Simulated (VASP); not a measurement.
**W: energy against volume**

W (bcc, Im-3m, 15.735 Å³/atom and stress up to 0.27 GPa in the relaxed cell, cube axes along x, y and z) under an equal strain ε along all three axes. PBEsol in VASP (plane waves, PAW), 480 eV, 20×20×20 Γ-centred mesh, Methfessel-Paxton smearing 0.10 eV.

Here V stands for volume and E for E less E0.

| volume (Å³/atom) | E less E0 (meV/atom) | pressure (GPa) |
|---|---|---|
| 14.360 | ? | ? |
| 14.809 | 60.39 | 22.13 |
| 15.037 | 33.25 | 15.96 |
| 15.267 | 14.39 | 10.19 |
| 15.500 | 3.42 | 4.80 |
| 15.735 | 0.00 | -0.27 |
| 15.972 | 3.84 | -5.03 |
| 16.211 | 14.61 | -9.47 |
| 16.453 | 31.95 | -13.60 |
| 16.698 | 55.52 | -17.43 |

Question: Fit E against V with the third-order Birch-Murnaghan form, a cubic in V^(-2/3), and predict the withheld value at V = 14.360.

Answer: With u = V^(-2/3) - 0.159, the rows have u = 0.006825, 0.005144, 0.003492, 0.001859, 0.000253, -0.001326, -0.002879, -0.004414, -0.005930. Least squares gives E = 0.175 - 908.84·u + 1423776·u² + 367349·u³. Residuals (row less fit): -0.019, 0.026, 0.011, 0.012, -0.036, -0.043, 0.026, 0.055, -0.035; standard error 0.043 (degrees of freedom: 5). Its minimum lies at u = 0.000319, so V0 = (0.159319)^(-3/2) = 15.73. There d²E/du² = 2848000 and d³E/du³ = 2204000, so B0 = (4/9) × 15.73^(-7/3) × 2848000 × 0.160218 = 327 GPa (the last factor turns the table's units into GPa). At the withheld row, u = 0.010264, so E = 0.175 - 908.84 × 0.010264 + 1423776 × 0.010264² + 367349 × 0.010264³ = 141.238 meV/atom. The calculation gives 141.24 meV/atom, which the fit meets to the printed digits. The row lies outside the fitted rows, so this is an extrapolation. From the scatter of the fitted rows alone, a prediction at this place has a standard error of 0.208 meV/atom, so the miss is 0.0 times that.

In a metal these values are sensitive to mesh and smearing; energies are taken to zero smearing, stresses follow the free energy. Spin-orbit coupling is left out, which can shift these values for the heavy elements here. Other structures, which can take over under pressure, weren't tried. The same form fitted to the pressure column gives B0' = 4.1. Rows are the converged runs of the series near zero and its far end; series whose fitted rows scatter by over a few per cent of the range, as at a crossing or softening among them, aren't shown in this form.
